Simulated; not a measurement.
## A computed series for GaN: response to strain

The reference is GaN in the zinc blende structure (space group F-43m, No. 216; a = 4.549 Å). Axes: x, y, z lie along the cube axes.

Strains are applied to the cell and any free atomic positions relax; under biaxial strain the out-of-plane vector relaxes too.

The values are results of Kohn–Sham DFT with the PBE functional, run with PAW and 420 eV plane waves, no spin-orbit coupling, not measurements.

| biaxial strain, plane normal [111], relaxed out of plane (%) | band gap (eV) |
|---|---|
| -2.5 | 1.67 |
| -2.08 | ? |
| -1.67 | 1.64 |
| -1.25 | 1.62 |
| -0.83 | 1.60 |
| -0.42 | 1.57 |
| 0 | 1.54 |

**Question.** Fit E_g = E₀ + Dε (ε in %) to the rows shown and predict the withheld row.

**Answer.** Least squares on the printed values gives E₀ = 1.55 eV, D = -51.8 meV per % of strain (largest residual 0.01 eV); this predicts 1.66 eV, and the run gives 1.66 eV, in agreement.

Whether these cells are dynamically stable was not tested. This is not the structure that GaN has at room temperature and ambient pressure.
